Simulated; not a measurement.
Consider MgTe in the zinc blende structure (space group F-43m, No. 216; a = 6.509 Å). Axes: x, y, z lie along the cube axes.

Calculations: PBE, spin-orbit coupling left out.

For the base:

- Band gap = 2.33 eV
- Valence-band top at Γ = 0.00, 0.00, 0.00 eV

Now apply this change: the cell is stretched by 1.00 % along z with no lateral relaxation, atoms relaxed at fixed cell.

Task: Estimate the effect on the band gap, energy relative to the base and valence-band top at Γ.

Result: The band gap drops by 0.05 eV to 2.28 eV; the energy increases by 0.5 meV/atom; the valence-band top at Γ (three highest levels, from the VBM) becomes 0.00, 0.00, -0.03 eV (base: 0.00, 0.00, 0.00 eV).

Spin-orbit coupling, missing from the scalar runs, can matter with Te. The cells carry an imposed strain or load. Whether these cells are dynamically stable was not tested.
